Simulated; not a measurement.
Worked example: self-consistent single point of BaS (Fm-3m, 2 atoms in the cell) in the unnamed code.

Level of theory: HSE06, default PAW files made with PBE (plane waves; the unnamed code).

```yaml
crystal:
  lattice:
    - [0.00000, 3.29051, 3.29051]
    - [3.29051, 0.00000, 3.29051]
    - [3.29051, 3.29051, 0.00000]
  atoms:
    - { symbol: Ba, position: [0.00000, 0.00000, 0.00000] }
    - { symbol: S, position: [0.50000, 0.50000, 0.50000] }
```

Reference input (self-consistent single point, DFT, HSE06, plane waves, default PAW files made with PBE): basis.ecutwfc = 30.9 Ry; kpoints.mp_grid.grid = 5 5 5; hamiltonian.xc = hse06; hamiltonian.pseudopotentials = {kind: paw} (the program's default PAW files); scf.occupations.method = fixed. This run's input differs from it in these lines:

Unnamed-code input:
```diff
@@ -12,3 +12,3 @@
 kpoints:
-  mp_grid: { grid: [5, 5, 5] }
+  mp_grid: { grid: [3, 3, 3] }
 hamiltonian:
```

Output, abridged:

```
   [... inner SCF lines left out ...]
SCF 1 stopped early in 2 iterations: F = -6855.799931 eV  dr2 = 7.76e-5
Functional: x = pbe(κ = 0.804, μ = 0.2195149727645171) + 0.25 (exact − pbe) at short range (hse, ω = 0.20786987370883472 Å⁻¹), c = pbe(β = 0.06672455060314922); HSE06 as pw.x's `hse` composes it (authors' and Libxc's form: `xc: wpbeh`)
Exchange kernel: α = 0.2500, screened, ω = 0.2079 Å⁻¹, Wigner–Seitz truncation, v(0) = 999.8822 eV·Å³, q-mesh 3×3×3, nearest image of the exchange supercell L …
SCF 2 stopped early in 7 iterations: F = -6861.398341 eV  dr2 = 2.14e-7
hybrid outer 1: dexx = +3.723e-3 eV, tail = 4.17e-6 eV
Exchange kernel: α = 0.2500, screened, ω = 0.2079 Å⁻¹, Wigner–Seitz truncation, v(0) = 999.8822 eV·Å³, q-mesh 3×3×3, nearest image of the exchange supercell L …
SCF 3 converged in 5 iterations: F = -6861.398316 eV  dr2 = 6.65e-9
hybrid outer 2: dexx = +5.891e-8 eV, tail = 1.46e-8 eV, Δε = 5.02e-4 eV (about 3.34e-5 eV left of the loop's levels)
hybrid SCF converged: 2 outer / 12 inner (+2 warm-up), last move |dexx| = 5.89e-8 eV, tail = 1.46e-8 eV
Stability not checked (fock_operator)
Free energy (F): -6861.398316 eV
Frozen-core exchange: fock
Internal energy: -6861.398316 eV  (E = F + TS)
E sigma→0 (E₀):  -6861.398316 eV
Fermi energy:    4.361763 eV
--- Forces (eV/Å), atoms counted from 1 ---
  atom   1  Ba    -0.00000000     0.00000000    -0.00000000
  atom   2  S      0.00000000     0.00000000     0.00000000
--- Stress (GPa, compression-positive) ---
       -2.849183       0.000000       0.000000
        0.000000      -2.849183       0.000000
        0.000000       0.000000      -2.849183
  P = ⅓ Tr σ = -2.8492 GPa (-28.492 kbar)
  The stress holds the Pulay correction. Without it, at fixed plane waves, as pw.x and ABINIT print it: P = -2.8546 GPa
```

The run converged, with 14 iterations in all over 3 SCF loops. Against the reference run the free energy goes up by 8.8 meV/atom, the pressure moves little (-2.94 to -2.85 GPa) and the gap on the mesh goes from 3.335 to 3.525 eV.

The starting cell comes from a database of computed structures (which also holds hypothetical and non-ambient phases and stackings), without a prior relaxation at this level. Its lattice was rescaled by a random factor within 2.5 % of one. The unnamed code's pressure includes its estimate of the finite-basis (Pulay) stress. Another mesh or the band path of this cell gives a smaller gap, so this value is not converged in the mesh.
